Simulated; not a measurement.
The reference is CdSe in the wurtzite structure (space group P6_3mc, No. 186).

```xyz
4
Lattice="4.3019 0.0000 0.0000 -2.1510 3.7256 0.0000 0.0000 0.0000 7.0212" Properties=species:S:1:pos:R:3 pbc="T T T"
Cd     2.1510     1.2419     0.0032
Cd     0.0000     2.4837     3.5138
Se     2.1510     1.2419     4.3865
Se     0.0000     2.4837     0.8758
```

The values are results of PBEsol, no spin-orbit coupling, not measurements.

One change was made to it. Results:

```json
[
 {"quantity": "lattice parameter a", "base": "8.129 bohr", "after": "7.743 bohr"},
 {"quantity": "band gap", "base": "0.54 eV", "after": "zero"},
 {"quantity": "c/a ratio", "base": "1.632", "after": "2.060"}
]
```

Question: Which of these changes matches the shifts?
(A) Cd → Sn
(B) Se → S
(C) Se → Br
(D) Cd → In

Answer: D, Cd → In. For comparison, the band gap in the other runs: Cd → Sn gives 0.31 eV; Se → S gives 1.09 eV; Se → Br gives zero.

Swap products start from the parent's structure and symmetry; they can be hypothetical, and stability was not tested.
